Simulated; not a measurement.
Base system: BAs in the zinc blende structure (space group F-43m, No. 216; a = 4.7322 Å).

Computed with DFT with LDA, PAW potentials and a 420 eV plane-wave cutoff, no SOC.

For the base:

- Band gap = 1.11 eV
- Hole mass (degenerate bands, along [100]) = 0.23, 0.23, 0.24 mₑ (at Γ)
- Smallest direct gap = 3.29 eV
- Pressure = 0.00 GPa

It is then changed as follows: the cell is scaled by 0.9850 in all directions; the atoms relax in the strained cell.

Problem. What does the calculation give for the band gap after the change?

Solution. The band gap drops by 0.04 eV (1.11 eV → 1.07 eV).

Problem. What happens to the hole mass?

Solution. The hole mass (degenerate bands, along [100]) goes from 0.23, 0.23, 0.24 mₑ (at Γ) to 0.22, 0.22, 0.26 mₑ (at Γ).

Problem. What does the calculation give for the smallest direct gap after the change?

Solution. The smallest direct gap rises by 0.06 eV (3.29 eV → 3.35 eV).

Problem. Estimate the effect on the pressure.

Solution. The pressure goes from zero to 7.31 GPa.

Masses are band curvatures over ±0.01 Å⁻¹ around the edge. Whether these cells are dynamically stable was not tested.
